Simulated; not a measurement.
## What Te vacancy does to MgTe

Start from a 16-atom supercell of MgTe in the zinc blende structure (space group F-43m, No. 216; a = 6.5088 Å) at its relaxed geometry.

Perturbation: one Te atom is removed, atoms relaxed at fixed cell, starting from a slightly rattled geometry.

Calculations: PBE (plane waves to 420 eV, PAW, no spin-orbit coupling), earlier PAW set. k-mesh 3×3×3 (Γ-centred); smearing 0.01 eV (Fermi–Dirac).

The pressure goes from zero to -1.3 GPa and the largest displacement of a host atom from its site in the perfect cell is 0.21 Å. The mean distance from the defect site to its nearest host atoms decreases by 19 pm, from 282 pm to 263 pm.

Final structure:

```yaml
crystal:
  lattice:
    - [0.00000, 6.50881, 6.50881]
    - [6.50881, 0.00000, 6.50881]
    - [6.50881, 6.50881, 0.00000]
  atoms:
    - { symbol: Mg, position: [0.00850, 0.00865, 0.01047] }
    - { symbol: Mg, position: [0.00818, 0.00711, 0.47676] }
    - { symbol: Mg, position: [0.00776, 0.47197, 0.01107] }
    - { symbol: Mg, position: [0.00169, 0.49889, 0.50057] }
    - { symbol: Mg, position: [0.47703, 0.00813, 0.00831] }
    - { symbol: Mg, position: [0.49880, 0.00116, 0.50087] }
    - { symbol: Mg, position: [0.49809, 0.49944, 0.00344] }
    - { symbol: Mg, position: [0.49879, 0.49984, 0.50067] }
    - { symbol: Te, position: [0.12288, 0.12274, 0.62834] }
    - { symbol: Te, position: [0.12225, 0.62637, 0.12459] }
    - { symbol: Te, position: [0.12293, 0.62546, 0.62878] }
    - { symbol: Te, position: [0.62639, 0.12343, 0.12490] }
    - { symbol: Te, position: [0.62641, 0.12359, 0.62700] }
    - { symbol: Te, position: [0.62568, 0.62663, 0.12469] }
    - { symbol: Te, position: [0.62471, 0.62455, 0.62666] }
```

The cell is small, so the values are those of an ordered compound at a high defect concentration; dilute-limit values will differ. Seeded moments were not kept for Te vacancy. The defect cell is spin-polarised and ends with 0.0 μB.

The program is a quantum-chemistry and plane-wave code.
